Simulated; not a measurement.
Results of LDA (plane waves, PAW) for RhCl₃ (C2/m, No. 12).

Run with plane-wave cutoff 520 eV, 8×8×6 k mesh (along the axes of the cell as run), Fermi–Dirac smearing 0.01 eV, no spin polarisation, scalar-relativistic PAW data made under PBE.

Cell (measured lattice):

RhCl3 is taken in the monoclinic space group C2/m (No. 12), Pearson symbol mS16. Conventional cell: a = 5.950 Å, b = 10.300 Å, c = 6.030 Å, α = 90.00°, β = 109.20°, γ = 90.00°. Cl1 on 4i sees 2 Rh at 2.311 Å (bent). Cl2 on 8j has 2 Rh at 2.292–2.305 Å (bent). Rh on 4g is coordinated by 6 Cl at 2.292–2.311 Å (octahedral). (Neighbours: up to the widest gap in distance over summed covalent radii, below 1.35, at either atom; cation-cation and far metal-metal contacts left out.)
(The calculation used a cell of 8 atoms; values per cell refer to that cell.)

Task: Estimate the band gap, smallest direct gap on the k points sampled and Γ–Γ gap that the calculation returns.

Result: 
- band gap = 1.44 eV
- smallest direct gap on the k points sampled = 1.57 eV
- Γ–Γ gap = 1.95 eV

Note: cell and atoms aren't relaxed at this level (largest force component 0.29 eV/Å).

Spin–orbit coupling is not included.

The computed numbers hold no vibrational or temperature effects.
